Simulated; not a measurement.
The reference is Yb in the fcc (Cu type) structure (space group Fm-3m, No. 225; relaxed with 0.1 eV smearing).

```yaml
crystal:
  lattice:
    - [0.00000, 2.53370, 2.53370]
    - [2.53370, 0.00000, 2.53370]
    - [2.53370, 2.53370, 0.00000]
  atoms:
    - { symbol: Yb, position: [0.00000, 0.00000, 0.00000] }
```

Cartesian axes are those of the cell as printed.

Calculations: PBEsol (PAW; 420 eV plane waves; no SOC), earlier PAW set.

Strains are applied to the cell and any free atomic positions relax; under biaxial strain the out-of-plane vector relaxes too.

One change was made to it. Results:

The pressure (mean of the normal stresses, compression positive) goes from zero to 1.8 GPa; the shortest interatomic distance decreases by 0.167 Å, from 3.583 Å to 3.416 Å; the energy grows by 24 meV/atom.

### Question
Which change produced these results?
(A) strain tensor (xx, yy, zz, yz, xz, xy) = (+0.61, +2.65, −0.83, +0.93, +0.43, −0.06) %
(B) isotropic strain −4.69 %
(C) biaxial strain −4.66 %, plane normal [110], relaxed out of plane
(D) strain tensor (xx, yy, zz, yz, xz, xy) = (+0.39, +0.37, +0.19, −0.19, +0.06, −0.72) %

### Answer
C, biaxial strain −4.66 %, plane normal [110], relaxed out of plane. For comparison, the energy relative to the base in the other runs: strain tensor (xx, yy, zz, yz, xz, xy) = (+0.61, +2.65, −0.83, +0.93, +0.43, −0.06) % gives +2.5 meV/atom; isotropic strain −4.69 % gives +47 meV/atom; strain tensor (xx, yy, zz, yz, xz, xy) = (+0.39, +0.37, +0.19, −0.19, +0.06, −0.72) % gives +0.7 meV/atom.

The state of the 4f shell was not checked for lower solutions. Stability against distortions was not tested. Starting moments died away, wholly or in part, for the base; another magnetic solution may exist. The final runs are not spin-polarised.
